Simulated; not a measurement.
Seebeck coefficient (μV/K, mean over directions) of n-type BN (F-43m) against carrier density, PBEsol, rigid bands. Computed gap 4.30 eV; densities at which minority carriers matter at this gap, or further valleys turn the trend, are left out. Conductivity mass 0.39 mₑ (harmonic mean over directions), N_c = 2.1e19 cm⁻³ at 300 K.

| electron density | 300 K | 500 K |
|---|---|---|
| 1e16 cm⁻³ | -875 | ___ |
| 1e17 cm⁻³ | -676 | -743 |
| 1e18 cm⁻³ | ___ | -544 |
| 3e18 cm⁻³ | -384 | -450 |
| 1e19 cm⁻³ | -283 | -348 |
| 3e19 cm⁻³ | -195 | -256 |
| 1e20 cm⁻³ | -112 | -163 |
| 3e20 cm⁻³ | -59 | -94 |
| 1e21 cm⁻³ | -27 | -45 |

Task: Fill in the missing entries.

Result: 
- 1e16 cm⁻³, 500 K: -941
- 1e18 cm⁻³, 300 K: -478

Rigid bands with a gap fixed in temperature, one relaxation time for all states, no polarons or phonon drag, and whether or not such doping can be reached. Spin-orbit coupling is left out.
